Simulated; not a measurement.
Consider the following.

```
MgVF6
1.0
    2.66836     1.54058     4.41527
   -2.66836     1.54058     4.41527
    0.00000    -3.08115     4.41527
Mg V F
1 1 6
Cartesian
  0.00000   0.00000   6.62290
  0.00000   0.00000   0.00000
 -1.51442  -0.57926   7.76787
  1.51442   0.57926   5.47793
  0.25556   1.60115   7.76787
 -0.25556  -1.60115   5.47793
  1.25886  -1.02189   7.76787
 -1.25886   1.02189   5.47793
```

Spin-polarised, with starting moments of sign Mg0 V+ F0 F0 F0 F0 F0 F0.

The values are results of PBEsol (PAW, without spin-orbit coupling), earlier PAW set, not measurements. Γ-centred 11×11×11 mesh, Fermi–Dirac width 0.05 eV.

Predict the space group, band gap and largest site moment.

The space group comes out as R-3 (No. 148) and the band gap is zero. The largest site moment is 0.77 μB.

Other magnetic orders, which the real material may have, were not ruled out. No phonon test of stability was made. No Hubbard U is applied, and correlation can decide whether such a compound is a metal. The cell was made from MgCrF6 by this change: Cr → V; the result is a model cell, its experimental status unchecked.
